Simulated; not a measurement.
This concerns the energy of cell A over Si (diamond) and Ge (diamond). Reaction: 16 Si (diamond) + 16 Ge (diamond) → cell A. The sign is products less reactants. The value is per atom of the right-hand side.

Cell A: a periodic stack of composition Si16Ge16, 3.94 g/cm³, strained in plane, with a, b and their angle held at those of Si (diamond, Fd-3m); spin state with PBE: run without spin, k-point mesh 6×6×1.
```
GeSi
1.0
    3.86787     0.00000     0.00000
    0.00000     3.86787     0.00000
    0.00000     0.00000    45.36385
Si Ge
16 16
Direct
  0.00000   0.00000   0.00150
  0.50000   0.00000   0.03134
  0.50000   0.50000   0.06130
  0.00000   0.50000   0.09125
  0.00000   0.00000   0.12119
  0.50000   0.00000   0.15112
  0.50000   0.50000   0.18106
  0.00000   0.50000   0.21100
  0.00000   0.00000   0.24093
  0.50000   0.00000   0.27087
  0.50000   0.50000   0.30080
  0.00000   0.50000   0.33074
  0.00000   0.00000   0.36068
  0.50000   0.00000   0.39062
  0.50000   0.50000   0.42059
  0.00000   0.50000   0.45042
  0.00000   0.00000   0.48154
  0.50000   0.00000   0.51421
  0.50000   0.50000   0.54674
  0.00000   0.50000   0.57933
  0.00000   0.00000   0.61191
  0.50000   0.00000   0.64450
  0.50000   0.50000   0.67708
  0.00000   0.50000   0.70967
  0.00000   0.00000   0.74225
  0.50000   0.00000   0.77485
  0.50000   0.50000   0.80743
  0.00000   0.50000   0.84002
  0.00000   0.00000   0.87260
  0.50000   0.00000   0.90518
  0.50000   0.50000   0.93772
  0.00000   0.50000   0.97039
```

Reference: Si (diamond, Fd-3m), 2 atoms in the cell, the relaxed perfect crystal repeated, atoms not moved again, k-point mesh 6×6×8 on the run's own vectors.

Reference: Ge (diamond, Fd-3m), 2 atoms in the cell, k-point mesh 10×10×10 on the run's own vectors. Conventional cell: a = 5.760 Å, b = 5.760 Å, c = 5.760 Å, α = 90.00°, β = 90.00°, γ = 90.00°.

All numbers come from an electronic-structure code, plane waves with PAW, the program's default PAW set, cutoff 420 eV, 500 eV for r2SCAN. The structures are at rest with PBE, within the held lattices; other levels are single points on them. HSE06 runs on coarser k-point meshes, mended by the PBE difference between the two meshes. Neutral cells; Fermi-Dirac smearing of at most 0.05 eV in the solids, energies taken to zero width. The lattices are those relaxed with PBE or held as stated, so at other levels the solids can be strained, which adds to the spread. Larger cells are relaxed from a start prepared with the learned potential CHGNet, on a coarser mesh till forces fall under 0.03 eV/Å, which some starts already meet. A dispersion term (D3(BJ), or D4 for r2SCAN) was computed beside these levels and is taken off wherever the name lacks it. No zero-point or thermal terms. The structures are the rest points that the relaxations reached, not proven lowest. Values are for these cell sizes. The state moves with the level: A is free of partly filled levels with HSE06 but metallic or partly filled with PBE. Cell A has symmetry Pmma within 0.02 Å and got no random move, so less symmetric positions, which may lie lower, weren't tried.

Problem. What value does HSE06 give?

Solution. 16 meV/atom, for 16 Si (diamond) + 16 Ge (diamond) → cell A.

Problem. List the value at the remaining levels and say how far they part.

Solution. 
```csv
Method,value (meV/atom),less HSE06
PBE,30,14
r2SCAN,14,-2
```

The levels shown span 16 meV/atom, from r2SCAN (14) to PBE (30).
